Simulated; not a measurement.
# La2O3: pressure series

Consider La2O3 (space group P-3m1, No. 164; a = 3.935 Å, c = 6.126 Å).

Cell and atoms are relaxed at each pressure.

Method: r2SCAN (PAW, without spin-orbit coupling), earlier PAW set.

Notes on the quantities. electron mass: principal values.

| case | electron mass | shortest interatomic distance |
|---|---|---|
| base | 1.3 mₑ (at K) | 2.366 Å |
| pressure −2 GPa | 1.3 mₑ (at K) | 2.374 Å |
| pressure −1 GPa | 1.3 mₑ (at K) | 2.370 Å |
| pressure 0.9 GPa | 1.3 mₑ (at K) | 2.362 Å |
| pressure 2.1 GPa | 1.3 mₑ (at K) | 2.358 Å |
| pressure 4.5 GPa | 1.3 mₑ (at K) | 2.350 Å |
| pressure 9 GPa | 1.2 mₑ (at K) | 2.336 Å |
| pressure 15 GPa | 1.1 mₑ (at K) | 2.322 Å |
| pressure 22.5 GPa | 1.0, 1.0, 1.1 mₑ (at K) | … |
| pressure 30 GPa | 1.0, 1.0, 1.1 mₑ (at K) | 2.292 Å |

**Question.** Some entries are withheld; estimate them.

**Answer.** 
- pressure 22.5 GPa, shortest interatomic distance: 2.306 Å

The levels and masses belong to the bands next to the band gap. Load acts through the strain it causes; cell and atoms are relaxed under it. Masses are band curvatures over ±0.01 Å⁻¹ around the edge. One number stands for values within 4 % of each other. No phonon test of stability was made. No other phases were tried under pressure.
